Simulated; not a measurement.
A 80-atom cell of N on the O site in bixbyite In2O3, charge +1, off equilibrium (a step of a relaxation). Calculation: PBE, PAW (plane waves to 420 eV). 2×2×2 Γ-centred k-points, spin-polarised from a moment of 2 μB. The relaxation began from the geometry relaxed at the charge before, with small random moves.

```
80
Lattice="10.290 0.000 0.000 0.000 10.290 0.000 0.000 0.000 10.290" Properties=species:S:1:pos:R:3 pbc="T T T"
In    -0.012     2.591     4.776
In    -0.015     2.557     9.948
In    -0.007     7.720     0.346
In    -0.005     7.717     5.477
In     0.299    -0.049     7.720
In     0.356     5.155     2.551
In     2.632     0.300     5.109
In     2.578     2.583     2.569
In     2.594     2.610     7.732
In     2.567     4.804     0.001
In     2.575     5.507     5.130
In     2.579     7.705     2.557
In     2.589     7.708     7.718
In     2.577     9.945     0.000
In     4.806    -0.006     2.563
In     4.803     5.140     7.716
In     5.155     2.573     0.351
In     5.152     2.587     5.495
In     5.161     7.699     4.794
In     5.145     7.716     9.940
In     5.483    -0.008     7.712
In     5.497     5.142     2.561
In     7.707     0.346     0.012
In     7.716     2.569     2.573
In     7.714     2.560     7.745
In     7.716     4.800     5.148
In     7.717     5.495     0.000
In     7.717     7.718     2.568
In     7.693     7.703     7.718
In     7.715     9.946     5.145
In     9.944    -0.017     2.576
In     9.941     5.163     7.731
N      1.063     1.613     6.412
O      1.131     3.550     1.210
O      1.132     6.734     3.920
O      1.135     8.715     9.066
O      1.226     1.119     3.592
O      1.210     4.023     8.707
O      1.213     6.300     6.725
O      1.217     9.159     1.581
O      1.585     1.239     9.142
O      1.590     3.936     4.001
O      1.588     6.367     1.116
O      1.591     9.091     6.263
O      3.552     1.219     1.131
O      3.581     3.947     6.262
O      3.561     6.347     9.152
O      3.575     9.052     3.993
O      3.911     1.119     6.719
O      3.939     4.010     1.577
O      3.941     6.277     3.545
O      3.924     9.156     8.698
O      4.016     1.580     3.932
O      4.018     3.560     9.087
O      4.010     6.727     6.348
O      4.009     8.704     1.200
O      6.253     1.581     9.079
O      6.290     3.557     3.937
O      6.284     6.733     1.206
O      6.276     8.698     6.353
O      6.359     1.128     1.591
O      6.374     4.008     6.742
O      6.350     6.269     8.706
O      6.354     9.152     3.554
O      6.724     1.216     6.287
O      6.746     3.932     1.139
O      6.742     6.346     4.002
O      6.726     9.083     9.149
O      8.709     1.219     4.018
O      8.708     3.941     9.160
O      8.704     6.354     6.280
O      8.704     9.080     1.131
O      9.062     1.130     8.726
O      9.103     4.004     3.573
O      9.078     6.282     1.592
O      9.052     9.131     6.724
O      9.161     1.577     1.240
O      9.164     3.562     6.386
O      9.152     6.747     9.079
O      9.149     8.706     3.931
```

Problem. Which atoms (counted from 1) feel the largest forces, and how much energy is released by the end of this relaxation?

Solution. 
```json
[
 {"atom": "In1", "Fx": "-0.25", "Fy": "0.28", "Fz": "-0.22", "size (eV/Å)": "0.43"},
 {"atom": "O78", "Fx": "0.23", "Fy": "-0.29", "Fz": "-0.22", "size (eV/Å)": "0.43"},
 {"atom": "O37", "Fx": "-0.01", "Fy": "0.00", "Fz": "0.25", "size (eV/Å)": "0.25"},
 {"atom": "In2", "Fx": "0.03", "Fy": "0.22", "Fz": "0.06", "size (eV/Å)": "0.23"}
]
```
Relaxation lowers the energy by 0.073 eV.
